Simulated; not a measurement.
The reference is a 24-atom supercell of W2C (space group P-3m1, No. 164) at its relaxed geometry.

```
CELL_PARAMETERS angstrom
      6.01767     0.00000    -4.62296
     -3.00883     5.21145     0.00000
      6.01767     0.00000     4.62296
ATOMIC_POSITIONS crystal
  C  0.00000 0.00000 0.00000
  C  0.00000 0.50000 0.00000
  C  0.25000 0.00000 0.25000
  C  0.25000 0.50000 0.25000
  C  0.50000 0.00000 0.50000
  C  0.50000 0.50000 0.50000
  C  0.75000 0.00000 0.75000
  C  0.75000 0.50000 0.75000
  W  0.95558 0.33333 0.21108
  W  0.95558 0.83333 0.21108
  W  0.20558 0.33333 0.46108
  W  0.20558 0.83333 0.46108
  W  0.45558 0.33333 0.71108
  W  0.45558 0.83333 0.71108
  W  0.70558 0.33333 0.96108
  W  0.70558 0.83333 0.96108
  W  0.79442 0.16667 0.53892
  W  0.79442 0.66667 0.53892
  W  0.04442 0.16667 0.78892
  W  0.04442 0.66667 0.78892
  W  0.29442 0.16667 0.03892
  W  0.29442 0.66667 0.03892
  W  0.54442 0.16667 0.28892
  W  0.54442 0.66667 0.28892
```

Level of theory: PBEsol-D3(BJ)/PAW, without spin-orbit coupling.

Before the change:

The pressure comes out as 0.0 GPa.

Now apply this change: a neutral Li interstitial (started 2.07 Å from the nearest host atom), atoms relaxed at fixed cell.

Question: How does this affect the final site of the added atom, energy gained by relaxation, largest displacement of a host atom from its site in the perfect cell and pressure?

Answer: The final site of the added atom comes out as 2 C at 2.16 Å and 6 W at 2.21 Å; the energy gained by relaxation amounts to 1.55 eV; the largest displacement of a host atom from its site in the perfect cell comes out as 0.16 Å; the pressure goes from zero to 9.6 GPa.

The supercell is small and neutral, with no finite-size correction: defects see their images. Each relaxation kept the symmetry of its starting cell; stability was not tested.
